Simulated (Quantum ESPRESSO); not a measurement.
A self-consistent single point of GeO2 (P3_221, 9 atoms in the cell) with Quantum ESPRESSO.

Computed with LDA (PZ), PSlibrary PAW (LDA) pseudopotentials (plane waves; Quantum ESPRESSO).

The change in words: lattice scaled by 0.97. Reference geometry:
```
CELL_PARAMETERS angstrom
      5.06140     0.00000     0.00000
     -2.53070     4.38331     0.00000
      0.00000     0.00000     5.76785
ATOMIC_POSITIONS crystal
  Ge 0.55154 0.55154 0.50000
  Ge 0.44846 0.00000 0.16667
  Ge 0.00000 0.44846 0.83333
  O  0.30593 0.39511 0.74468
  O  0.60489 0.91082 0.41135
  O  0.08918 0.69407 0.07801
  O  0.39511 0.30593 0.25532
  O  0.91082 0.60489 0.58865
  O  0.69407 0.08918 0.92199
```

Reference input (self-consistent single point, DFT, LDA (PZ), plane waves, PSlibrary PAW (LDA) pseudopotentials): ecutwfc = 55 Ry; ecutrho = 385 Ry; occupations = smearing; smearing = gauss; degauss = 0.000734986 Ry; potentials = {Ge: Ge.pz-n-kjpaw_psl.1.0.0.UPF, O: O.pz-n-kjpaw_psl.1.0.0.UPF}; K_POINTS = automatic 3 3 3 0 0 0; conv_thr = 1e-09 Ry; mixing_beta = 0.7. This run's input differs from it in these lines:

```diff
@@ -26,5 +26,5 @@
 CELL_PARAMETERS angstrom
-   5.0614048217     0.0000000000     0.0000000000
-  -2.5307024109     4.3833051544     0.0000000000
-   0.0000000000     0.0000000000     5.7678520000
+   4.9095628386     0.0000000000     0.0000000000
+  -2.4547814193     4.2518061397     0.0000000000
+   0.0000000000     0.0000000000     5.5948160000
 ATOMIC_POSITIONS crystal
```

Log, with long lists cut:

```
     Self-consistent Calculation

     iteration #  1     ecut=    55.00 Ry     beta= 0.70

     total energy              =    -717.46396047 Ry
     estimated scf accuracy    <       2.58052570 Ry

     iteration #  2     ecut=    55.00 Ry     beta= 0.70

     total energy              =    -718.49026853 Ry
     estimated scf accuracy    <       2.05815400 Ry

     iteration #  3     ecut=    55.00 Ry     beta= 0.70

     total energy              =    -718.65718864 Ry
     estimated scf accuracy    <       0.18486728 Ry

   [... 11 blocks of this kind left out ...]

     iteration # 15     ecut=    55.00 Ry     beta= 0.70

     total energy              =    -718.90574140 Ry
     estimated scf accuracy    <          7.2E-09 Ry

     iteration # 16     ecut=    55.00 Ry     beta= 0.70
     End of self-consistent calculation

     the Fermi energy is     4.6796 ev

!    total energy              =    -718.90574140 Ry
     estimated scf accuracy    <          2.7E-10 Ry
     smearing contrib. (-TS)   =      -0.00000000 Ry
     internal energy E=F+TS    =    -718.90574140 Ry

     convergence has been achieved in  16 iterations

     Forces acting on atoms (cartesian axes, Ry/au):

     atom    1 type  1   force =    -0.00337244   -0.00584124    0.00000000
     atom    2 type  1   force =     0.00674488    0.00000000    0.00000000
     atom    3 type  1   force =    -0.00337244    0.00584124    0.00000000
     atom    4 type  2   force =     0.03576424   -0.03664971    0.03538337
     atom    5 type  2   force =     0.01385746    0.04929759    0.03538337
   [... lines left out ...]

     Total force =     0.152912     Total SCF correction =     0.000025

          total   stress  (Ry/bohr**3)                   (kbar)     P=      169.20
   0.00112228   0.00000000   0.00000000          165.09        0.00        0.00
   0.00000000   0.00112228   0.00000000            0.00      165.09        0.00
   0.00000000   0.00000000   0.00120607            0.00        0.00      177.42

   JOB DONE.
```

The run converged in 16 iterations. Against the reference run the free energy rises by 56.8 meV/atom, the pressure goes from -1.20 to 16.92 GPa, the largest force goes from 0.223 to 1.600 eV/Å and the gap on the mesh goes from 2.988 to 3.804 eV.

The starting cell comes from a database of computed structures (which also holds hypothetical and non-ambient phases and stackings), without a prior relaxation at this level. Its lattice was rescaled by a random factor within 2.5 % of one. For this run, on top of that: lattice scaled by 0.97. Forces in this geometry exceed 1 eV/Å.
